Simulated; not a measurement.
A frame of ab initio MD of amorphous Si41O82 on silicon (001) on the last leg of its preparation, 618 fs into this leg, kinetic temperature 694 K, at a set volume with only the inner layers of the crystal held. The leg lasts 0.6 ps and starts with fresh velocities, so the frame isn't in equilibrium. It is a model cell: composition and starting density were chosen by hand.

```xyz
204
Lattice="11.6036 0.0000 0.0000 0.0000 11.6036 0.0000 0.0000 0.0000 26.7951" Properties=species:S:1:pos:R:3 pbc="T T T"
Si     2.0288    11.1280     0.4157
Si     2.1494     3.6220     0.2290
Si     2.0151     7.9366     0.4330
Si     5.7423    11.1281     0.1887
Si     5.9031     4.1833     0.2178
Si     5.8662     7.3927     0.3012
Si     9.5408     0.4867     0.4686
Si     9.1095     3.5370    26.6000
Si     9.6734     7.7248     0.3560
Si    11.4923     0.0120     1.7683
Si     0.1334     3.8302     1.4620
Si     0.1105     7.7020     1.6680
Si     3.8496    -0.0683     1.6915
Si     3.9965     3.8211     1.6574
Si     3.9137     7.6987     1.8939
Si     7.5564     0.0352     1.6181
Si     7.7243     3.9460     1.6562
Si     7.8002     7.8731     1.6050
Si     0.0000     1.9340     3.0350
Si     0.0000     5.8020     3.0350
Si     0.0000     9.6700     3.0350
Si     3.8680     1.9340     3.0350
Si     3.8680     5.8020     3.0350
Si     3.8680     9.6700     3.0350
Si     7.7360     1.9340     3.0350
Si     7.7360     5.8020     3.0350
Si     7.7360     9.6700     3.0350
Si     1.9340     1.9340     4.4020
Si     1.9340     5.8020     4.4020
Si     1.9340     9.6700     4.4020
Si     5.8020     1.9340     4.4020
Si     5.8020     5.8020     4.4020
Si     5.8020     9.6700     4.4020
Si     9.6700     1.9340     4.4020
Si     9.6700     5.8020     4.4020
Si     9.6700     9.6700     4.4020
Si     1.9340     0.0000     5.7700
Si     1.9340     3.8680     5.7700
Si     1.9340     7.7360     5.7700
Si     5.8020     0.0000     5.7700
Si     5.8020     3.8680     5.7700
Si     5.8020     7.7360     5.7700
Si     9.6700     0.0000     5.7700
Si     9.6700     3.8680     5.7700
Si     9.6700     7.7360     5.7700
Si     0.0000     0.0000     7.1380
Si     0.0000     3.8680     7.1380
Si     0.0000     7.7360     7.1380
Si     3.8680     0.0000     7.1380
Si     3.8680     3.8680     7.1380
Si     3.8680     7.7360     7.1380
Si     7.7360     0.0000     7.1380
Si     7.7360     3.8680     7.1380
Si     7.7360     7.7360     7.1380
Si     0.0000     1.9340     8.5050
Si     0.0000     5.8020     8.5050
Si     0.0000     9.6700     8.5050
Si     3.8680     1.9340     8.5050
Si     3.8680     5.8020     8.5050
Si     3.8680     9.6700     8.5050
Si     7.7360     1.9340     8.5050
Si     7.7360     5.8020     8.5050
Si     7.7360     9.6700     8.5050
Si     2.0261     2.1244     9.7814
Si     1.8541     6.1302     9.7682
Si     1.8950     9.6249     9.8288
Si     5.5070     1.6943    10.0410
Si     5.8416     5.7600     9.8424
Si     5.9720     9.3857     9.7245
Si     9.5794     1.8626     9.9641
Si     9.7149     5.6449    10.1711
Si     9.6084     9.4584    10.0033
Si     1.6642     0.7571    11.6296
Si     2.2233     4.2433    11.0458
Si     1.4570     7.8633    11.3878
Si     4.7601     0.0623    11.4959
Si     6.3075     3.7643    10.4311
Si     5.9517     7.5703    11.3039
Si    10.2056    -0.1536    11.3086
Si     9.3380     3.7938    11.5465
Si     9.9694     7.5240    11.4606
Si     2.5925     5.0872    19.6520
Si     4.1087     2.1228    15.2278
Si     8.0749     3.3661    14.2988
Si     6.7319     9.1840    25.7488
Si     1.0674     9.1439    20.1130
Si     9.5097     9.2906    19.2356
Si     6.9880     5.9577    15.6728
Si     9.0734    10.9360    14.1623
Si     5.3656    10.9458    20.8178
Si     8.2677    11.4842    21.0299
Si    10.7967     5.4529    23.4163
Si     1.5952     2.9192    13.6086
Si     9.0851     5.0177    20.8413
Si     8.1810     7.9523    13.5043
Si     5.2184     3.4335    19.1078
Si     3.3564     0.4078    16.6616
Si     1.8702     6.0121    24.7565
Si     6.9749     8.1349    23.7636
Si     3.9279     6.0541    22.4352
Si     1.7837     9.4158    17.0272
Si     5.6012     7.8528    21.9735
Si     8.9662     5.8523    24.6927
Si     5.2333     0.5676    18.1965
Si     8.7853     2.7103    20.0619
Si     6.4413     0.9110    13.9464
Si     4.6744     5.1840    15.7397
Si     1.3990     2.6426    20.9387
Si     1.9258     1.2304    25.0734
Si     3.7479     1.4518    22.5089
Si     3.6092     6.1776    12.7492
Si     2.3724     6.1781    17.3205
Si     0.8328     1.7005    18.0384
Si     9.2426     6.3630    18.0309
Si     6.6219     5.2950    21.5389
Si    12.3002     4.3582    16.4627
Si    10.7774    11.0419    16.9070
Si     8.6510     0.2993    24.0133
Si     7.2931     2.5079    17.3184
Si     8.9018    10.3457    25.8551
Si     5.9307     1.8149    24.7691
Si    11.1867     2.3251    23.5070
O      6.0853     3.5255    17.8016
O      7.2755     2.2843    13.3944
O      8.7764    10.9910    22.5277
O      7.7837     6.2888    17.1484
O      1.1409     1.4475    12.9904
O      3.1368    -0.1960    11.7979
O      9.0217     1.2668    20.6264
O      5.6104    10.3933    10.9533
O      1.3243     4.0829    20.1928
O     10.9365     9.3006    20.1143
O      3.0768     5.8781    23.8314
O      9.5005     6.5405    26.0842
O      3.6356     4.8633    11.8931
O      7.3029     7.8977    12.0903
O      3.0370     6.0379    20.9295
O      7.1152     7.4388    14.7069
O      9.3963     3.5944    13.2999
O      8.5785     4.3002    25.2919
O     11.1467     0.8146    17.6510
O      2.3186     2.1846    26.3735
O      6.2203     3.8169    20.3882
O      9.5744    -0.0319    12.7833
O     10.9432     3.8897    23.6275
O      1.7061     9.4554    18.6187
O      6.5756     1.0270    17.3953
O      5.9350     3.2481    25.5766
O     10.0886    11.2981    15.4057
O      3.2485     2.5857    13.9632
O      2.0174     4.5964    25.7328
O      7.5466     6.4820    24.0715
O      2.0034     1.1454    17.1398
O      9.9053     1.2474    23.4376
O      6.7135    11.8660    20.9666
O      8.3857    10.1878    20.0599
O      9.2223     1.9722    26.3222
O      7.6375     4.9091    14.5832
O      1.2261     3.9654    12.3568
O      3.9766     5.8758    14.3921
O      7.9884     2.7526    15.8753
O     10.0280     9.0550    26.2868
O      8.4152     2.8650    18.4967
O      0.4391     1.8215    24.8139
O      1.1825     1.6544    19.6364
O      7.5404    -0.2384    14.3838
O      9.4566     6.9322    13.0522
O      9.1619     7.6956    19.0225
O      5.6749     1.5298    15.2241
O     -0.1331     7.9430    11.7061
O      2.9136    10.4520    16.2045
O      5.3419     0.8136    25.9113
O      2.2584     7.3193    12.7254
O      1.9249     7.2948    25.7288
O      4.2658     3.5750    15.9231
O      5.8096     5.8263    26.4964
O      5.3466     9.4011    21.3880
O     10.7598     3.8490     0.1854
O      3.8823     4.3474    19.1132
O      4.8900     1.8011    19.1684
O      0.2392     2.2871    21.9442
O      2.5868     1.1223    23.5583
O      7.2928     1.2774    24.0339
O      0.4377     6.3099    23.9771
O      7.5540     4.1049    11.4961
O     12.2224     3.3572    17.7958
O      4.1462     0.0976    21.7010
O      4.8295     7.2737    12.4419
O     10.4567     5.4253    21.7969
O      5.2234     5.0384    22.3957
O      2.9428     2.6033    21.6114
O      3.9451     6.1006    16.9198
O      0.7725     3.5487    14.8702
O      4.8877     2.0856    23.4826
O      2.1294     9.5287    27.1712
O      0.3978    10.0226    16.3605
O      2.0763    -0.3022    25.5674
O      9.7143     9.9480    17.7220
O      6.4048     6.7988    20.8716
O      9.0271     9.3639    13.8822
O      5.4357     0.1677    12.9382
O      0.3592    11.4727    11.0047
O      1.8811     7.7398    16.7368
O      5.2046    10.8918    19.2149
```

All values below come from PBE, scalar-relativistic without spin-orbit coupling (plane waves to 420 eV, PAW). Sampling: the zone centre alone; Fermi-Dirac width 0.1 eV; no spin polarisation. One k-point is coarse where levels lie close to the Fermi energy, as here: forces can move by some tenths of an eV/Å on a denser mesh.

Q: Give the forces on the atoms.

A: 
```tsv
atom	Fx	Fy	Fz
Si1	-1.66	0.25	0.80
Si2	-0.47	1.85	1.53
Si3	0.57	-0.75	0.86
Si4	-0.68	0.61	-0.44
Si5	-0.60	0.15	-1.02
Si6	-0.07	0.30	0.93
Si7	-0.57	0.22	-0.69
Si8	1.77	1.06	1.91
Si9	1.61	0.49	0.97
Si10	1.05	0.21	-1.32
Si11	1.12	0.15	1.79
Si12	-1.63	-0.30	0.38
Si13	1.09	0.55	0.02
Si14	0.04	0.80	-0.44
Si15	0.43	0.09	-2.58
Si16	0.55	0.03	0.71
Si17	0.19	-0.88	-0.07
Si18	-1.19	-1.69	1.03
Si19	0.11	0.62	-0.12
Si20	0.28	-0.69	-0.50
Si21	-0.35	-0.51	0.13
Si22	0.31	-0.49	-0.02
Si23	0.17	-1.51	0.84
Si24	0.08	0.14	1.01
Si25	-0.74	0.33	-0.25
Si26	0.48	1.16	-0.05
Si27	-0.11	0.89	-0.02
Si28	-0.03	0.15	-0.02
Si29	-0.10	-0.14	0.03
Si30	-0.04	0.07	0.04
Si31	0.03	0.15	0.16
Si32	0.02	-0.08	0.05
Si33	0.06	-0.03	0.09
Si34	0.07	-0.01	-0.02
Si35	-0.12	-0.10	-0.05
Si36	0.04	-0.16	0.05
Si37	0.08	-0.04	0.00
Si38	0.03	0.04	0.02
Si39	0.01	-0.20	0.03
Si40	0.02	-0.04	0.00
Si41	-0.06	0.04	0.04
Si42	-0.02	-0.04	0.00
Si43	0.00	0.06	-0.02
Si44	0.03	0.02	0.01
Si45	-0.05	0.03	-0.06
Si46	0.00	0.02	0.08
Si47	-0.02	-0.12	-0.07
Si48	-0.24	0.02	-0.14
Si49	-0.08	-0.05	0.00
Si50	0.03	0.06	0.01
Si51	-0.09	-0.06	-0.25
Si52	-0.02	0.06	-0.05
Si53	0.06	0.11	0.02
Si54	0.24	-0.02	-0.12
Si55	-0.52	0.57	0.52
Si56	-1.09	-0.20	0.08
Si57	-0.71	-0.56	0.27
Si58	0.05	-0.02	-1.16
Si59	-0.02	0.56	-0.09
Si60	0.41	-0.69	-0.04
Si61	-0.80	-0.11	0.76
Si62	0.94	-0.13	0.30
Si63	2.09	0.13	-0.77
Si64	-0.61	0.84	0.65
Si65	0.43	-0.23	-0.12
Si66	0.47	-0.41	0.19
Si67	1.11	0.34	-0.49
Si68	-1.01	1.71	-1.21
Si69	-3.32	-1.04	0.38
Si70	1.17	-0.17	0.84
Si71	0.27	0.44	-1.60
Si72	0.49	0.67	0.15
Si73	0.96	-1.53	-1.69
Si74	0.10	0.02	-0.16
Si75	0.82	-0.31	-0.79
Si76	-0.63	-0.26	-0.39
Si77	1.42	-1.57	1.36
Si78	-0.63	-0.46	-1.31
Si79	0.61	0.18	-2.92
Si80	-2.48	-0.98	1.12
Si81	-2.13	-1.09	0.28
Si82	-2.39	1.35	0.84
Si83	0.27	-1.14	1.07
Si84	0.95	0.63	-0.16
Si85	-0.66	1.20	0.84
Si86	-1.35	0.00	1.06
Si87	0.89	-0.15	-0.17
Si88	0.36	2.01	-0.29
Si89	0.42	-0.27	1.49
Si90	-0.82	-0.22	1.59
Si91	0.60	-1.70	2.03
Si92	-1.29	0.34	-1.31
Si93	0.51	0.03	0.16
Si94	0.23	0.74	-0.39
Si95	0.35	-1.05	1.23
Si96	0.14	-0.54	3.30
Si97	1.16	-0.77	-0.60
Si98	-2.76	-1.23	3.87
Si99	1.39	-0.94	0.10
Si100	0.49	1.83	-2.18
Si101	0.09	-0.82	-2.96
Si102	-1.13	0.25	-0.55
Si103	-1.61	-0.58	1.11
Si104	-1.59	-0.68	-0.65
Si105	-0.45	2.61	0.37
Si106	2.05	0.35	-0.08
Si107	-0.35	1.28	-0.34
Si108	1.92	-0.01	-1.16
Si109	0.26	0.40	-1.48
Si110	-0.15	0.77	0.49
Si111	0.47	4.20	3.90
Si112	-1.40	0.94	0.10
Si113	0.19	2.28	1.86
Si114	0.02	-0.77	0.24
Si115	0.42	-2.74	-1.93
Si116	-0.53	0.72	-1.13
Si117	-1.44	-3.90	-2.20
Si118	0.94	-0.25	-2.44
Si119	-0.11	0.23	0.19
Si120	0.53	-0.86	0.42
Si121	-1.01	0.84	-0.51
Si122	-0.74	-2.26	-0.76
O123	1.57	0.81	-2.64
O124	-1.49	-1.74	0.09
O125	-1.58	0.46	0.03
O126	-0.57	-0.48	-1.39
O127	-0.24	0.24	1.05
O128	-1.19	0.91	-0.10
O129	0.61	-1.22	-0.40
O130	-0.16	0.71	0.69
O131	1.25	1.78	0.05
O132	0.96	0.17	-0.80
O133	2.96	-0.24	-3.41
O134	-0.31	-0.80	-0.80
O135	-0.70	-1.72	-1.32
O136	1.42	1.02	1.11
O137	0.45	-0.38	1.79
O138	1.18	-0.84	0.31
O139	0.53	-0.09	-1.04
O140	0.10	1.11	-1.19
O141	-0.92	-0.30	0.22
O142	0.97	-2.80	-1.32
O143	0.21	1.21	0.04
O144	0.87	0.99	-0.12
O145	0.28	-1.16	1.43
O146	0.10	0.82	1.12
O147	1.73	-0.46	0.76
O148	0.36	0.81	0.91
O149	-0.68	0.55	0.37
O150	-2.25	0.45	-2.33
O151	-0.57	2.49	-1.86
O152	0.44	0.74	0.07
O153	-0.13	0.05	0.26
O154	1.10	2.00	1.00
O155	-1.00	0.02	0.74
O156	0.98	-0.66	-0.93
O157	-0.05	-3.24	0.44
O158	-0.21	-0.25	0.21
O159	0.67	-0.37	0.68
O160	-0.61	-0.77	-1.57
O161	0.69	0.09	-0.22
O162	-0.53	2.41	-1.39
O163	0.18	-1.11	-0.58
O164	-0.56	0.05	-1.11
O165	-0.09	-1.12	-0.35
O166	-1.07	1.21	0.32
O167	-0.77	1.86	-1.13
O168	-0.50	1.35	-0.10
O169	-1.45	0.23	-1.35
O170	2.45	0.55	0.75
O171	-0.27	-0.82	1.56
O172	0.34	-1.10	-0.03
O173	1.29	-1.64	-0.13
O174	0.55	0.31	0.20
O175	0.42	1.93	0.73
O176	0.09	-0.88	0.43
O177	0.24	-0.13	-0.23
O178	-2.08	0.45	-0.99
O179	1.36	-1.58	-0.66
O180	-0.82	1.89	1.10
O181	-0.91	-0.59	1.99
O182	-1.23	-0.37	2.08
O183	0.50	-0.43	0.47
O184	1.03	-0.62	-0.23
O185	0.90	-0.63	-0.63
O186	0.06	-1.53	-1.40
O187	0.97	-0.20	-0.95
O188	-0.76	-0.37	-0.42
O189	-0.98	0.51	-0.72
O190	-0.40	-0.27	0.83
O191	-0.23	-0.54	-0.81
O192	0.80	-0.68	-0.23
O193	0.72	-0.24	1.50
O194	1.03	-0.26	0.21
O195	-0.01	-0.44	-0.18
O196	-0.10	0.65	1.34
O197	-0.34	0.88	0.28
O198	1.13	1.81	0.00
O199	-0.41	0.82	0.58
O200	-1.21	-2.61	-0.34
O201	0.46	1.06	1.66
O202	-0.62	0.05	1.86
O203	0.41	0.13	0.60
O204	-0.22	-0.58	-0.86
```
(forces in eV/Å)
